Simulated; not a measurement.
We consider BeF₂ (P3₁21, No. 152), described by PBE0 (PAW).

Numerical settings: plane-wave cutoff 500 eV, 6×6×4 k mesh (along the axes of the cell as run), gaussian smearing 0.02 eV, scalar-relativistic PAW data made under PBE.

Cell (relaxed with r²SCAN):

```yaml
crystal:
  lattice:
    - [4.67985, 0.00000, 0.00000]
    - [-2.33993, 4.05287, 0.00000]
    - [0.00000, 0.00000, 5.13849]
  atoms:
    - { symbol: Be, position: [0.46306, 0.00000, 0.33333] }
    - { symbol: Be, position: [0.00000, 0.46306, 0.66667] }
    - { symbol: Be, position: [0.53694, 0.53694, 0.00000] }
    - { symbol: F, position: [0.41260, 0.27872, 0.22264] }
    - { symbol: F, position: [0.72128, 0.13388, 0.55597] }
    - { symbol: F, position: [0.86612, 0.58740, 0.88930] }
    - { symbol: F, position: [0.27872, 0.41260, 0.77736] }
    - { symbol: F, position: [0.13388, 0.72128, 0.44403] }
    - { symbol: F, position: [0.58740, 0.86612, 0.11070] }
```

Problem. Estimate the band gap that the calculation returns.

Solution. 
band gap: 11.69 eV (on the SCF k mesh)

Note: cell and atoms aren't relaxed at this level (largest force component 0.05 eV/Å, pressure 0.6 GPa).

Static lattice: no zero-point or thermal effects.
